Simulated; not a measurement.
Consider PbTe in the rock salt structure (space group Fm-3m, No. 225).

```
PbTe
1.0
    0.00000     3.18980     3.18980
    3.18980     0.00000     3.18980
    3.18980     3.18980     0.00000
Te Pb
1 1
Direct
  0.50000   0.50000   0.50000
  0.00000   0.00000   0.00000
```

The values are results of Kohn–Sham DFT with the LDA functional, run with PAW and 420 eV plane waves, without spin-orbit coupling, not measurements.

For the base:

Valley order: L along ⟨111⟩ 0.57 eV; a point along ⟨110⟩, about 0.6 Å⁻¹ from Γ 1.18 eV; a point along ⟨100⟩, about 0.4 Å⁻¹ from Γ 1.70 eV
Hole mass: 0.33 mₑ along k, 0.065 mₑ across (at L)
Pressure: 0.00 GPa

Perturbation: every lattice vector is shortened by 0.50 %; the atoms relax in the strained cell.

Task: What does the calculation give for the valley order after the change?

Result: The valley order (the lowest conduction-band minima on the path, energy above the VBM, named in the base's zone) changes from L along ⟨111⟩ 0.57 eV; a point along ⟨110⟩, about 0.6 Å⁻¹ from Γ 1.18 eV; a point along ⟨100⟩, about 0.4 Å⁻¹ from Γ 1.70 eV to L along ⟨111⟩ 0.54 eV; a point along ⟨110⟩, about 0.6 Å⁻¹ from Γ 1.16 eV; a point along ⟨100⟩, about 0.4 Å⁻¹ from Γ 1.69 eV.

Task: What happens to the hole mass?

Result: The hole mass goes from 0.33 mₑ along k, 0.065 mₑ across (at L) to 0.31 mₑ along k, 0.061 mₑ across (at L).

Task: Estimate the effect on the pressure.

Result: The pressure goes from zero to 0.76 GPa.

With Pb and Te present, leaving out spin-orbit coupling can change the band edges. The levels and masses belong to the bands next to the band gap. Masses are band curvatures over ±0.01 Å⁻¹ around the edge. Along k means along the line from Γ to the band edge. Stability against distortions was not tested.
